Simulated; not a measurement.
CsLiBr2: Cs → La

Start from CsLiBr2 (space group P4/nmm, No. 129; a = 5.1872 Å, c = 9.9447 Å; a cell from a computed database, its experimental status unchecked).

Now apply this change: La takes the place of Cs on all its sites; the structure is relaxed again.

The values are results of r2SCAN, no spin-orbit coupling, not measurements. Both cells were run without spin polarisation; magnetic states of the La compound, whose La keeps d electrons, were not tried, and its gap holds for the non-magnetic state only. Γ-centred 7×7×3 mesh, Fermi–Dirac width 0.05 eV, for the changed cell.

```yaml
volume_per_atom: 29.73 Å³ (base 33.45 Å³)
density: 4.27 g/cm³ (base 3.72 g/cm³)
c/a ratio: 2.293 (base 1.917)
space_group: P4/nmm (No. 129) (base P4/nmm (No. 129))
shortest_interatomic_distance: 2.459 Å (base 2.494 Å)
band_gap: 0.38 eV (base 4.97 eV)
gap_character: indirect, Γ–X (60 % along) → Γ–X (40 % along) (base indirect, A → Γ)
smallest_direct_gap: 0.42 eV (base 5.25 eV)
width_of_the_top_valence_band: 0.82 eV (base 0.63 eV)
```

Final structure:

```xyz
8
Lattice="4.6986 0.0000 0.0000 0.0000 4.6986 0.0000 0.0000 0.0000 10.7738" Properties=species:S:1:pos:R:3 pbc="T T T"
La     0.0000     2.3493     4.3203
La     2.3493     0.0000     6.4535
Li     2.3493     0.0000     0.7260
Li     0.0000     2.3493    10.0478
Br     0.0000     2.3493     7.4263
Br     2.3493     0.0000     3.3475
Br     0.0000     0.0000     0.0000
Br     2.3493     2.3493     0.0000
```

Cost of the whole job for the changed cell (relaxation, final SCF and bands): very roughly 11 core-minutes.

Stability against distortions was not tested. As relaxed here, LiLaBr2 is a hypothetical phase, not in the database extracts checked.
